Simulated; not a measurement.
Input and output of a zone-centre phonon calculation for Hg (P-1, 3 atoms in the cell).

Method of the run: LDA (PW92), default PAW files made with PBE (plane waves).

```xyz
3
Lattice="3.3305 0.0000 0.0000 -1.4766 3.0854 0.0000 -0.9612 -1.4015 8.1450" Properties=species:S:1:pos:R:3 pbc="T T T"
Hg     0.5349     1.8177     2.7307
Hg     0.3578    -0.1338     5.4143
Hg     0.0000     0.0000     0.0000
```

Reference input (self-consistent single point, DFT, LDA (PW92), plane waves, default PAW files made with PBE): basis.ecutwfc = 420 eV; kpoints.mp_grid.grid = 8 8 3; hamiltonian.xc = lda; hamiltonian.pseudopotentials = {kind: paw} (the program's default PAW files); scf.occupations.method = fermi_dirac; scf.occupations.width = 0.1 eV. This run's input differs from it in these lines:

```diff
@@ -22,6 +22,6 @@
     width: 0.1 eV
-output:
-  forces: true
-  eigenvalues: true
-  stress: true
+  convergence:
+    dr2_threshold: 1.0e-03 eV
+phonons:
+  method: dfpt
```

Output (repeated stretches shortened):

```
SCF iter   1: F=—  HF=-40566.893319 eV  |F-HF|=—  |Δ(HF+E_count)|=         —  Δρ=5.00e-3  dr2=1.20e-2  ethr=1.77e-3  ⟨swp⟩=5.9  Hψ=12816  notcnv=0  defer=8
all-band conjugate gradients solve this SCF's bands
preconditioner: auto → Kerker (q_TF=auto, 2.581 Å⁻¹)
SCF iter   2: F=—  HF=-40566.891060 eV  |F-HF|=—  |Δ(HF+E_count)|=   2.26e-3  Δρ=2.44e-3  dr2=2.01e-3  ethr=2.01e-5  ⟨swp⟩=2.1  Hψ=5697  notcnv=0  defer=9
   [... lines left out ...]
iter 5 did not close the SCF: its close was put off for the readings that it lacked (scf_convergence_deferred on its scf_iter line)
SCF iter   5: F=-40566.890499 eV  HF=-40566.890500 eV  |F-HF|=6.27e-7  |Δ(HF+E_count)|=   5.38e-7  Δρ=3.09e-5  dr2=1.21e-6  ethr=1.38e-8  ⟨swp⟩=2.3  Hψ=5221  notcnv=0  defer=9
SCF iter   6: F=-40566.890500 eV  HF=-40566.890500 eV  |F-HF|=8.86e-8  |Δ(HF+E_count)|=   2.42e-7  Δρ=7.83e-6  dr2=1.22e-7  ethr=2.02e-9  ⟨swp⟩=8.2  Hψ=23058  notcnv=0
SCF 1 converged in 6 iterations: F = -40566.890500 eV  dr2 = 1.22e-7
DFPT response loops at Γ: preconditioner auto → Kerker (q_TF=auto, 2.581 Å⁻¹) (partly filled bands, converged f_vac=0.003) …
Free energy (F): -40566.890500 eV
Internal energy: -40566.872334 eV  (E = F + TS)
E sigma→0 (E₀):  -40566.881417 eV
Entropy (-TS):   -0.018166 eV (-6.055 meV/atom)
Fermi energy:    11.183288 eV
--- Phonons (Γ-DFPT): 6 representative perturbations + reference, on 98 of 192 k-points (Σ response iterations 18) ---
  k mesh reduced under 1 symmetry operation, with k and −k counted as one. Each operation leaves every solved perturbation unchanged …
  ASR residual: 5.672e-3 → 0.000e0 eV/Å²; symmetrization residual: 1.911e-6 eV/Å²
  ASR residual per site (eV/Å²): 4.73e-3 4.73e-3 5.67e-3
  Γ frequencies (cm⁻¹): -7.51 -2.55 0.00 0.00 0.00 2.64 6.24 35.95 37.77
  non-analytic LO–TO correction: not included (Born effective charges unavailable; polar crystals: no LO–TO splitting at Γ)
```

The run converged in 6 iterations.  The full log also holds: “iter 4 did not close the SCF: its close was put off for the readings that it lacked (scf_convergence_deferred on its scf_iter line)”. The full log also holds: “iter 5 did not close the SCF: its close was put off for the readings that it lacked (scf_convergence_deferred on its scf_iter line)”.

Summary of the result:
* **Free energy E − TS (on the zero of these files)**: -40566.8905 eV
* **Fermi level (on the code's own zero)**: 11.18 eV
* **Zone-centre frequencies (cm⁻¹; negative means imaginary)**: -8, -3, 0, 0, 0, 3, 6, 36, 38

The starting cell comes from a database of computed structures (which also holds hypothetical and non-ambient phases and stackings), without a prior relaxation at this level. Its lattice was rescaled by up to half a per cent. At this level the cell is stretched (pressure about -4.5 GPa), and its atoms are not fully relaxed. The soft and imaginary modes therefore belong to this cell and do not show that mercury at its equilibrium volume is unstable. Modes within a few cm⁻¹ of zero are also sensitive to the k-mesh and smearing, whose convergence was not tested here, so their signs are uncertain.

Cost on one core of a shared machine: roughly 2 min.

Keys are those of the program.
